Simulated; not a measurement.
# TeO2 (P2₁2₁2₁, No. 19)

Calculation: r²SCAN+rVV10 (plane waves, PAW).

Run with plane-wave cutoff 500 eV, 10×8×6 k mesh (along the axes of the cell as run), Fermi–Dirac smearing 0.05 eV, scalar-relativistic PAW data made under PBE.

Cell: relaxed at this level.

- equilibrium volume per atom: 15.14 Å³/atom
- band gap: 3.53 eV (on the SCF k mesh)

Spin–orbit coupling is not included.

Computed values are for the static lattice.

Computing time: very roughly 14 core-minutes.

The program is a code for electronic structure.
